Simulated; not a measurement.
TiB2: response to strain

Base system: TiB₂ (space group P6/mmm, No. 191; a = 3.0320 Å, c = 3.2243 Å). Axes: x lies along a and z along c of the hexagonal cell.

Strains are applied to the cell and any free atomic positions relax; under biaxial strain the out-of-plane vector relaxes too.

Computed with PBE, without spin-orbit coupling.

Notes on the quantities. pressure: mean of the normal stresses, compression positive.

```tsv
case	pressure	space group	volume per atom
base	0.0 GPa	P6/mmm (No. 191)	8.56 Å³
biaxial strain −2.08 %, plane normal [001], relaxed out of plane	10.1 GPa	P6/mmm (No. 191)	8.28 Å³
biaxial strain −1.05 %, plane normal [001], relaxed out of plane	[?]	P6/mmm (No. 191)	[?]
biaxial strain −0.50 %, plane normal [001], relaxed out of plane	2.3 GPa	P6/mmm (No. 191)	8.49 Å³
biaxial strain −0.20 %, plane normal [001], relaxed out of plane	0.9 GPa	P6/mmm (No. 191)	8.53 Å³
biaxial strain +2.00 %, plane normal [001], relaxed out of plane	-8.3 GPa	P6/mmm (No. 191)	8.82 Å³
biaxial strain +2.84 %, plane normal [001], relaxed out of plane	-11.4 GPa	P6/mmm (No. 191)	8.94 Å³
isotropic strain −1.52 %	12.8 GPa	P6/mmm (No. 191)	8.17 Å³
isotropic strain +4.57 %	-26.4 GPa	P6/mmm (No. 191)	9.78 Å³
uniaxial strain ε_xx = +0.19 %	-0.5 GPa	Cmmm (No. 65)	8.57 Å³
```

### Question
Complete the table.

### Answer

- biaxial strain −1.05 %, plane normal [001], relaxed out of plane, pressure: 4.9 GPa
- biaxial strain −1.05 %, plane normal [001], relaxed out of plane, volume per atom: 8.42 Å³

All final runs use an 18×18×14 k-mesh. No phonon test of stability was made. All final runs are without spin polarisation.
